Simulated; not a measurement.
Run on Ni3Fe (P4mm, 4 atoms in the cell): relaxation of the atoms.

Computed with PBE (plane waves, PAW).

The change in words: one atom moved by 0.15 angstrom; relax: default → atoms; relax.f_tol: default → 0.2 eV/Å. Reference geometry:
```xyz
4
Lattice="3.5394 0.0000 0.0000 0.0000 3.5394 0.0000 0.0000 0.0000 3.5394" Properties=species:S:1:pos:R:3 pbc="T T T"
Fe     0.0000     0.0000     0.0000
Ni     0.0000     1.7697     1.7697
Ni     1.7697     0.0000     1.7697
Ni     1.7697     1.7697     0.0000
```
Moments meant for the start (each program seeds them in its own way; μB, in the order of the atoms Fe Ni Ni Ni): 3.0 0.5 0.5 0.5.

Reference input (self-consistent single point, DFT, PBE, plane waves, default PAW files): basis.ecutwfc = 420 eV; kpoints.mp_grid.grid = 9 9 9; hamiltonian.xc = pbe; hamiltonian.pseudopotentials = {kind: paw} (the program's default PAW files); magnetization.spin_polarized = true; scf.occupations.method = gaussian; scf.occupations.width = 0.1 eV. This run's input differs from it in these lines:

```diff
@@ -7,3 +7,3 @@
   atoms:
-    - { symbol: Fe, position: [0.000000, 0.000000, 0.000000], spin: 3.0 }
+    - { symbol: Fe, position: [0.000000, 0.000000, 0.042381], spin: 3.0 }
     - { symbol: Ni, position: [0.000000, 0.500000, 0.500000], spin: 0.5 }
@@ -22,2 +22,4 @@
   occupations: { method: gaussian, width: 0.1 eV }
+relax:
+  f_tol: 0.2
 output:
```

Output, abridged:

```
   [... SCF lines of the steps left out ...]
relax step   1: F+E_penalty+E_count = -21999.92006044 eV  Δ(F+E_penalty+E_count) = +0.000e0 eV  max|allowed force component| = 1.156e0 eV/Å  Δτ_max = 0.0000 Å  (15 SCF iters, dr2 threshold 1.00e-4 eV, accepted)
relax step   2: F+E_penalty+E_count = -21999.95975101 eV  Δ(F+E_penalty+E_count) = -3.969e-2 eV  max|allowed force component| = 8.428e-1 eV/Å  Δτ_max = 0.0297 Å  (9 SCF iters, dr2 threshold 8.35e-5 eV, accepted)
relax step   3: F+E_penalty+E_count = -22000.00597701 eV  Δ(F+E_penalty+E_count) = -4.623e-2 eV  max|allowed force component| = 7.206e-3 eV/Å  Δτ_max = 0.0821 Å  (8 SCF iters, dr2 threshold 4.44e-5 eV, accepted)
relax step   4: F+E_penalty+E_count = -22000.00598058 eV  Δ(F+E_penalty+E_count) = -3.574e-6 eV  max|allowed force component| = 7.237e-3 eV/Å  Δτ_max = 0.0000 Å  (8 SCF iters, accepted)
the relaxation is at rest under the 8 symmetry operations that the run kept from its start: a minimum is not shown …
the relaxation's final electronic state is not compared with the one that a single-point calculation of its input finds at the relaxed geometry …
Magnetization: 4.8203 μB (37.4101 up, 32.5899 down)
Absolute magnetization: 5.3214 μB (∫|ρ↑−ρ↓|, with the PAW one-centre terms)
Spin contamination: 0.1074 ħ² per cell (⟨S²⟩ above its minimum at these occupations)
   [... lines left out ...]
Free energy (F): -22000.005981 eV
Fermi energy:    18.385661 eV
   [... lines left out ...]
  F+E_penalty+E_count = -22000.00598058 eV   max|allowed force component| = 7.237e-3 eV/Å
  atoms:
    - { symbol: Fe, position: [1.020277351978772e-35, 0.0, 0.01078731576316129] }
    - { symbol: Ni, position: [-3.400924506595907e-36, 0.5, 0.5106013418296909] }
    - { symbol: Ni, position: [0.5, 0.0, 0.5106013418296909] }
    - { symbol: Ni, position: [0.5, 0.5, 0.01039100057745704] }
```

The run converged. 

Summary of the result:
| Item | Result |
|---|---|
| Free energy E − TS (on the zero of these files) | -22000.0060 eV |
| Fermi level (on the code's own zero) | 18.39 eV |
| Pressure | 0.90 GPa |
| Largest force (vector length) | 0.007 eV/Å |
| Size of the cell's spin moment | 4.82 μB |
| Relaxation steps | 4 |

The starting cell has typed, rounded lattice constants, without a prior relaxation at this level. Its lattice was rescaled by up to half a per cent. For this run, on top of that: one atom moved by 0.15 angstrom. The magnetic order is the one reached from the typed start; others were not searched systematically. The relaxation keeps the symmetry of its start, so its end need not be a minimum. The program's pressure includes its estimate of the finite-basis (Pulay) stress.

Cost on one core of a shared machine: roughly 3 min.

Keys are those of the program.
